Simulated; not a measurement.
Zinc-blende ZnO (metastable phase), treated with LDA (plane waves, PAW).

Run with plane-wave cutoff 520 eV, 12×12×12 k mesh, Fermi–Dirac smearing 0.01 eV, scalar-relativistic PAW data made under PBE.

Energies at three volumes about the minimum:

```tsv
V (Å³/atom)	E − E_lowest (meV/atom)
11.086	2.45
11.313	0.00
11.539	2.13
```

### Question
Fit a parabola by hand: where is the minimum, what lattice constant follows, and what is the bulk modulus?

### Answer
Slopes: (0.00 − 2.45)/(11.313 − 11.086) = -10.793 and (2.13 − 0.00)/(11.539 − 11.313) = 9.425 meV/Å³. Curvature E″ = 2 × (9.425 − (-10.793))/(11.539 − 11.086) = 89.263 meV/Å⁶. From the middle of the first interval, the slope vanishes at V0 = 11.1995 − (-10.793)/89.263 = 11.320 Å³/atom. B = V0 E″ = 11.320 × 89.263 meV/Å³ × 0.1602 GPa per meV/Å³ = 162 GPa. With 8 atoms in the cube, a = (8 × 11.320)^(1/3) = 4.491 Å. The full Birch–Murnaghan fit to all volumes gives V0 = 11.316 Å³/atom and B0 = 162 GPa.

Note: the relaxation could not lower the start's symmetry, so the cell can be a saddle point above a distorted one.

The program is a quantum-chemistry and plane-wave code.
